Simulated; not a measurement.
## HfO₂ in the fluorite structure (space group Fm-3m, No. 225)

```cif
data_HfO2
_chemical_formula_sum 'Hf1 O2'
_space_group_name_H-M_alt 'P 1'
_space_group_IT_number 1
_cell_length_a 3.60492
_cell_length_b 3.60492
_cell_length_c 3.60492
_cell_angle_alpha 60.000
_cell_angle_beta 60.000
_cell_angle_gamma 60.000
loop_
_space_group_symop_operation_xyz
  'x, y, z'
loop_
_atom_site_label
_atom_site_type_symbol
_atom_site_fract_x
_atom_site_fract_y
_atom_site_fract_z
_atom_site_occupancy
Hf1 Hf 0.00000 0.00000 0.00000 1
O1 O 0.25000 0.25000 0.25000 1
O2 O 0.75000 0.75000 0.75000 1
```

Computed with PBE (PAW, without spin-orbit coupling), earlier PAW set. Settings: 11×11×11 k-points, 0.05 eV Fermi–Dirac smearing.

* **Volume per atom**: 11.04 Å³
* **Density**: 10.55 g/cm³
* **Band gap**: 3.75 eV, direct at X
* **Electron mass (principal values)**: 0.74, 0.74, 1.2 mₑ
* **Total energy**: -5620.752 eV/atom (σ→0; compares only within this code and set-up)

Spin-orbit coupling, missing from the scalar runs, can matter with Hf. Effective masses come from finite differences of ±0.01 Å⁻¹. Whether these cells are dynamically stable was not tested. This is not the structure that HfO2 has at room temperature and ambient pressure.
